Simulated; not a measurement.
**Convergence test for a (100) slab of CdS (cut from a parent of space group no. 186; 12 atoms in the cell)**

```yaml
crystal:
  lattice:
    - [4.15592, 0.00000, 0.00000]
    - [0.00000, 6.75860, 0.00000]
    - [0.00000, 0.00000, 19.62750]
  atoms:
    - { symbol: Cd, position: [0.25000, 0.50022, 0.25474] }
    - { symbol: Cd, position: [0.25000, 0.00022, 0.37737] }
    - { symbol: Cd, position: [0.75000, 0.50022, 0.43869] }
    - { symbol: Cd, position: [0.75000, 0.00022, 0.56131] }
    - { symbol: Cd, position: [0.25000, 0.50022, 0.62263] }
    - { symbol: Cd, position: [0.25000, 0.00022, 0.74526] }
    - { symbol: S, position: [0.25000, 0.87678, 0.25474] }
    - { symbol: S, position: [0.25000, 0.37678, 0.37737] }
    - { symbol: S, position: [0.75000, 0.87678, 0.43869] }
    - { symbol: S, position: [0.75000, 0.37678, 0.56131] }
    - { symbol: S, position: [0.25000, 0.87678, 0.62263] }
    - { symbol: S, position: [0.25000, 0.37678, 0.74526] }
```

Computed with PBE, PAW files (plane waves).

The starting cell comes from a database of computed structures (which also holds hypothetical and non-ambient phases and stackings), without a prior relaxation at this level. The slab is cut from that crystal, and its faces are unrelaxed. Its lattice was rescaled in the plane by a random factor within 2.5 % of one. Spin polarisation is off, though cut faces can carry moments; the slab shows no gap. In the base run, forces exceed 1 eV/Å.

Held fixed: kpoints.mp_grid.grid = 6 4 1; hamiltonian.xc = pbe; hamiltonian.pseudopotentials = {kind: paw} (the program's default PAW files); scf.occupations.method = fermi_dirac; scf.occupations.width = 0.1 eV.

ΔF is the free energy per atom less that of the last row (840 eV).

```tsv
basis.ecutwfc	ΔF (meV/atom)	largest force (eV/Å)	plane waves
170 eV	13201.3	1.420	2787
210 eV	2824.5	1.326	3805
250 eV	505.6	1.349	4973
295 eV	[?]	1.368	6299
335 eV	[?]	1.375	7643
380 eV	1.61	1.376	9311
420 eV	1.04	1.376	10763
485 eV	0.31	1.376	13425
545 eV	0.14	1.377	15873
630 eV	0.07	1.377	19811
735 eV	0.02	1.377	24953
840 eV	0.00	1.377	30485
```

Some entries are withheld; supply them.


- 295 eV, ΔF (meV/atom): 52.2
- 335 eV, ΔF (meV/atom): 5.4

Keys are those of the program.
